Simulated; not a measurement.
A junction of SrTiO3 and SrZrO3 (cubic perovskite type) with the (001) plane, the lattice of SrTiO3, an extra in-plane strain of -2 %, plain interfaces has a valence offset of -0.09 eV and a conduction offset of +1.44 eV (SrZrO3 less SrTiO3; cell of 4/4 layers).

Plane-wave PAW runs of the program at 420 eV without spin–orbit coupling: superlattices relaxed at PBE give the line-up of the potential, and HSE06 the edges of the strained bulks, on coarser meshes and at the points of PBE's edges. Conduction edges are the lowest valleys, and lattices are PBE's, which mostly lie over measured ones. Materials are held in the type named, stable or not, and perovskites are held untilted and non-polar by symmetry (tetragonal once strained), though strain can make real ones polar.

The pair is picked from cases where an offset moves by 0.05 eV or more; larger jumps than 0.2 eV per 1 % of strain, or 0.6 eV, are left out as doubtful line-ups.

How do they change on going to an extra in-plane strain of +2 %, all else kept?

The valence offset moves by -0.09 eV to -0.18 eV, and the conduction offset stays within 0.05 eV, at +1.48 eV.
